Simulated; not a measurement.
Start of a relaxation of (Al,Ti)N alloy cell Al5Ti3N8 (rock salt start), prepared with a machine-learned potential:

```yaml
crystal:
  lattice:
    - [0.05659, 4.17663, 4.17663]
    - [4.17663, 0.05659, 4.17663]
    - [4.17663, 4.17663, 0.05659]
  atoms:
    - { symbol: Ti, position: [0.00000, 0.00000, 0.00000] }
    - { symbol: Al, position: [0.00000, 0.00000, 0.50000] }
    - { symbol: Al, position: [0.99995, 0.49995, 0.00003] }
    - { symbol: Ti, position: [0.00000, 0.50000, 0.50000] }
    - { symbol: Al, position: [0.50000, 0.00000, 0.00000] }
    - { symbol: Al, position: [0.49997, 0.99997, 0.50001] }
    - { symbol: Ti, position: [0.50000, 0.50000, 0.00000] }
    - { symbol: Al, position: [0.50000, 0.50000, 0.50000] }
    - { symbol: N, position: [0.24883, 0.23678, 0.24882] }
    - { symbol: N, position: [0.26324, 0.25118, 0.75117] }
    - { symbol: N, position: [0.25772, 0.75772, 0.25772] }
    - { symbol: N, position: [0.24884, 0.74884, 0.73676] }
    - { symbol: N, position: [0.75119, 0.25119, 0.26323] }
    - { symbol: N, position: [0.74228, 0.24228, 0.74228] }
    - { symbol: N, position: [0.73678, 0.74884, 0.24882] }
    - { symbol: N, position: [0.75118, 0.76324, 0.75117] }
```

Computed with PBE (plane waves to 420 eV, PAW). Scalar-relativistic, without spin–orbit coupling; the runs are not spin-polarised. Its k-point mesh 5×5×5, Fermi–Dirac width 0.05 eV.

Held fixed: nothing of the cell; free forces relaxed under 0.03 eV/Å.

Problem. What does it relax into, and how much energy is released?

Solution. The energy falls by 0.045 eV, and the end has space group R-3m, which the start had and the run cannot lower.

```yaml
crystal:
  lattice:
    - [0.05060, 4.17712, 4.17712]
    - [4.17712, 0.05060, 4.17712]
    - [4.17712, 4.17712, 0.05060]
  atoms:
    - { symbol: Ti, position: [0.00000, 0.00000, 0.00000] }
    - { symbol: Al, position: [0.00000, 0.00000, 0.50000] }
    - { symbol: Al, position: [0.99999, 0.49999, 0.00000] }
    - { symbol: Ti, position: [0.00000, 0.50000, 0.50000] }
    - { symbol: Al, position: [0.50000, 0.00000, 0.00000] }
    - { symbol: Al, position: [0.50000, 0.00000, 0.50000] }
    - { symbol: Ti, position: [0.50000, 0.50000, 0.00000] }
    - { symbol: Al, position: [0.50000, 0.50000, 0.50000] }
    - { symbol: N, position: [0.24977, 0.23919, 0.24977] }
    - { symbol: N, position: [0.26082, 0.25023, 0.75023] }
    - { symbol: N, position: [0.25658, 0.75658, 0.25658] }
    - { symbol: N, position: [0.24977, 0.74977, 0.73918] }
    - { symbol: N, position: [0.75023, 0.25023, 0.26081] }
    - { symbol: N, position: [0.74342, 0.24342, 0.74342] }
    - { symbol: N, position: [0.73919, 0.74977, 0.24977] }
    - { symbol: N, position: [0.75023, 0.76082, 0.75023] }
```
